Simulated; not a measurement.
Al, response to strain

Base system: Al in the fcc (Cu type) structure (space group Fm-3m, No. 225; a = 4.041 Å; relaxed with 0.1 eV smearing).

Strains are applied to the cell and any free atomic positions relax.

All numbers come from Kohn–Sham DFT with the PBE functional, run with PAW and 420 eV plane waves, spin-orbit coupling left out.

Candidates:
(a) isotropic strain +3.00 %
(b) isotropic strain −0.50 %
(c) isotropic strain −1.00 %
(d) isotropic strain +2.50 %

Notes on the quantities. energy relative to the base: free energy F.

Q: Order them by energy relative to the base, lowest first.

A: (b) isotropic strain −0.50 % (+0.9 meV/atom), (c) isotropic strain −1.00 % (+3.7 meV/atom), (d) isotropic strain +2.50 % (+21 meV/atom), (a) isotropic strain +3.00 % (+29 meV/atom)

Whether these cells are dynamically stable was not tested.
